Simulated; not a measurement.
Cost and result by functional for the adsorption energy of CO on the 1x1 (0001) surface of corundum (cut with top plane Al), one in a 1x1 cell, started at the site 'hollow Al-O-O-O over O at depth 2.3 Å', in the program (plane waves, PAW). Single points on the PBE structure, on one kind of machine; costs are rough ratios of the slab run's core time (references not counted) to the cheapest single point. r2SCAN's cost holds its higher cutoff (500 against 420 eV). Differences are taken against HSE06 for comparison alone: no measured value is at hand, so the table doesn't rank accuracy. HSE06 ran on a coarser k-mesh, which lowers its cost and may carry part of its shift.

Host crystal: corundum, with a band gap (PBE, scalar-relativistic without spin-orbit coupling).

Slab: 22 atoms, 6.7 Å thick at the start under the adsorbate (thin: gaps and levels are the slab's own); k 6x6x1, smearing 0.01 eV, dipole-corrected; 9 atoms held, the rest relaxed; no symmetry held; no spin, no spin-orbit, no U, no dispersion correction. At the end it is bonded to Al. In PBE it is, or lies within 0.03 eV of, the lowest of the starts that converged. These notes are the PBE run's. Adsorption energies are against CO(g). A negative adsorption energy means that the adsorbate is more stable on the surface than in its reference.

```
functional                     relative cost  adsorption energy (eV)  less HSE06 (eV)
-----------------------------  -------------  ----------------------  ---------------
RPBE                                       1                   -0.29             0.10
r2SCAN                                     2                   -0.52            -0.13
HSE06                                     10                   -0.39             0.00
PBE (the relaxed run's value)              –                   -0.44            -0.05
```

The values span 0.23 eV, while the single points' costs differ by a factor of roughly 10. Differences are of unrounded values.

The program is a quantum-chemistry and plane-wave code.
